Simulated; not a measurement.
Starting structure for F on the (100) surface of silicon (p(2x2) alternately buckled dimers; a constructed slab, bottom: monofluoride dimers), one in a cell of 60 Å², started at the site 'bridge Si-Si (span 2.2 Å)'.

```yaml
crystal:
  lattice:
    - [7.73575, 0.00000, 0.00000]
    - [0.00000, 7.73575, 0.00000]
    - [0.00000, 0.00000, 30.50000]
  atoms:
    - { symbol: Si, position: [0.34226, 0.00000, 0.37232] }
    - { symbol: Si, position: [0.66082, 0.00000, 0.37206] }
    - { symbol: Si, position: [0.34084, 0.50000, 0.37222] }
    - { symbol: Si, position: [0.65934, 0.50000, 0.37210] }
    - { symbol: Si, position: [0.25000, 0.25000, 0.41095] }
    - { symbol: Si, position: [0.75000, 0.25000, 0.41095] }
    - { symbol: Si, position: [0.25000, 0.75000, 0.41095] }
    - { symbol: Si, position: [0.75000, 0.75000, 0.41095] }
    - { symbol: Si, position: [0.00000, 0.25000, 0.45579] }
    - { symbol: Si, position: [0.50000, 0.25000, 0.45579] }
    - { symbol: Si, position: [0.00000, 0.75000, 0.45579] }
    - { symbol: Si, position: [0.50000, 0.75000, 0.45579] }
    - { symbol: Si, position: [0.99109, 0.00000, 0.50049] }
    - { symbol: Si, position: [0.50183, 0.00000, 0.50081] }
    - { symbol: Si, position: [0.99774, 0.50000, 0.50056] }
    - { symbol: Si, position: [0.50816, 0.50000, 0.50077] }
    - { symbol: Si, position: [0.24573, 0.00000, 0.54206] }
    - { symbol: Si, position: [0.74530, 0.00000, 0.54869] }
    - { symbol: Si, position: [0.25380, 0.50000, 0.54208] }
    - { symbol: Si, position: [0.75328, 0.50000, 0.54867] }
    - { symbol: Si, position: [0.24815, 0.24996, 0.58580] }
    - { symbol: Si, position: [0.75073, 0.24994, 0.59498] }
    - { symbol: Si, position: [0.24815, 0.75004, 0.58580] }
    - { symbol: Si, position: [0.75073, 0.75006, 0.59498] }
    - { symbol: Si, position: [0.01345, 0.23487, 0.63656] }
    - { symbol: Si, position: [0.48578, 0.26496, 0.63583] }
    - { symbol: Si, position: [0.01345, 0.76513, 0.63656] }
    - { symbol: Si, position: [0.48578, 0.73504, 0.63583] }
    - { symbol: Si, position: [0.08268, 0.00000, 0.68490] }
    - { symbol: Si, position: [0.36971, 0.00000, 0.65922] }
    - { symbol: Si, position: [0.12998, 0.50000, 0.65955] }
    - { symbol: Si, position: [0.41830, 0.50000, 0.68427] }
    - { symbol: F, position: [0.27587, 0.00000, 0.32195] }
    - { symbol: F, position: [0.72419, 0.00000, 0.32143] }
    - { symbol: F, position: [0.27387, 0.50000, 0.32191] }
    - { symbol: F, position: [0.72280, 0.50000, 0.32147] }
    - { symbol: F, position: [0.22619, 0.00000, 0.72818] }
```

Method: PBE (plane waves to 420 eV, PAW).

Model: 37-atom slab, 11.1 Å thick at the start with caps and adatoms under the adsorbate (thin: gaps and levels are the slab's own), 3x3x1 mesh, Fermi-Dirac 0.01 eV, dipole correction, 16 atoms held, the rest relaxed; start symmetry kept, larger cells not searched; spin-polarised, no spin-orbit, no U, no dispersion correction. Held atoms (counted from 1): 1, 2, 3, 4, 5, 6, 7, 8, 9, 10, 11, 12, 33, 34, 35, 36.

**Question.** Which atoms move most when this structure relaxes, how far, and what energy is gained?

**Answer.** the energy falls by 1.70 eV. The run ends with a moment of 0.3 μB a cell, a value that depends on the mesh. At the end it is bonded to Si. In PBE it is, or lies within 0.03 eV of, the lowest of the starts that converged. Moves over a fifth of the largest (Å, atoms counted from 1):

```tsv
atom	Δx	Δy	Δz
F37	-1.45	0.00	-0.10
Si30	0.30	0.00	0.23
Si29	0.17	0.00	-0.33
```

Path of the relaxation:

```
step  E − E_final (eV)  largest force component (eV/Å)
----  ----------------  ------------------------------
1                1.703                           1.014
3                0.660                           1.402
4                0.406                           1.691
6                0.143                           1.120
8                0.030                           0.289
10               0.007                           0.271
11               0.002                           0.147
14               0.000                           0.005
```
